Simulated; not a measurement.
# Worked sum: formation energy of LaBi (rock salt, Fm-3m) from the elements

This concerns the formation energy of LaBi (rock salt, Fm-3m) from the elements. Reaction: La (P6₃/mmc) + Bi (R-3m) → LaBi (rock salt). Negative: the products are lower in energy. The value is per atom of the solid.

LaBi (rock salt, Fm-3m), 2 atoms in the cell; this is a cell from a database of computed structures that this text hasn't matched to a measured one. Conventional cell: a = b = c = 6.659 Å, α = β = γ = 90.00°.

Method: PAW, neutral cells at 0 K with nuclei at rest, on structures from PBE. The program runs with its default PAW set. Other levels take these structures, unless marked own geometry. The lattices are those relaxed with PBE, so at other levels the solids can be strained, which adds to the spread. A dispersion term (D3(BJ), or D4 for r2SCAN) was computed beside these levels and is taken off wherever the name lacks it. Spin-orbit coupling is left out.

Total energies of the cells in eV, at zero smearing width. They compare only within one column; the weights balance every element.

| cell | atoms | weight | r2SCAN | r2SCAN (own geometry) |
|---|---|---|---|---|
| LaBi (rock salt) | 2 | +4 | -18678.35678 | -18678.35680 |
| La (P6₃/mmc) | 4 | −1 | -25058.70874 | -25058.70961 |
| Bi (R-3m) | 2 | −2 | -24822.10281 | -24822.11137 |

r2SCAN: 4 × (-18678.35678) − (-25058.70874) − 2 × (-24822.10281) = -10.513 eV; dividing by 8 atoms gives -1.31 eV/atom.

r2SCAN (own geometry): 4 × (-18678.35680) − (-25058.70961) − 2 × (-24822.11137) = -10.495 eV; dividing by 8 atoms gives -1.31 eV/atom.

What follows from the r2SCAN value: A formula unit of LaBi has 2 atoms, so it forms with -1.3141 × 2 = -2.628 eV, or -253.6 kJ/mol at 96.485 kJ/mol per eV.
